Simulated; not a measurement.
Computed paths: interstitial O in LiTaO3 (R3c), charge state -2

Consider interstitial O in LiTaO3 (R3c), charge state -2. Method: PBE, PAW (plane waves to 420 eV).

Cell of 120 host sites held at the relaxed PBE lattice; the Γ point alone; Fermi-Dirac width 0.01 eV, spin-restricted; finite-size errors left in. No zero-point or tunnelling terms. Spin-orbit coupling is left out. The charge state is imposed; whether it is stable for some Fermi level was not computed. Sites that were not tried may lie lower.

Barriers: single points on a 2×2×2 k-point mesh shifted by half a step along c at the bands' geometries.

```json
[
 {"Route": "a concerted move, in which O travels most", "Start site over the lowest site run (eV)": "0.00", "Hop (Å)": "0.97", "Forward barrier (eV)": "0.58", "Backward barrier (eV)": "0.27", "Neighbours at the start": "Li at 1.98, Li at 2.03; O at 2.26, O at 2.50; Ta at 2.00, Ta at 2.09 Å", "Neighbours at the saddle": "Li at 2.00, Li at 2.05; O at 2.29, O at 2.36, O at 2.43; Ta at 2.07, Ta at 2.30, Ta at 2.48 Å", "Saddle order": "not checked", "Forward, on the band's own sampling (eV)": "0.60"},
 {"Route": "a concerted move, in which O travels most", "Start site over the lowest site run (eV)": "0.00", "Hop (Å)": "1.16", "Forward barrier (eV)": "0.67", "Backward barrier (eV)": "0.67", "Neighbours at the start": "Li at 1.94, Li at 2.24; O at 2.26, O at 2.27, O at 2.33; 2 Ta at 2.01 Å", "Neighbours at the saddle": "Li at 1.93, Li at 2.07; O at 2.35, O at 2.43, O at 2.48; Ta at 1.96 Å", "Saddle order": "not checked", "Forward, on the band's own sampling (eV)": "0.66"}
]
```

Paths come from CI-NEB runs.   A further band (a concerted move, in which O travels most, 1.87 Å) gave 0.27 eV forward on its own sampling, 0.60 eV above the lowest site run, but the program raised a warning about an end point of the band, so it is not taken as a result.
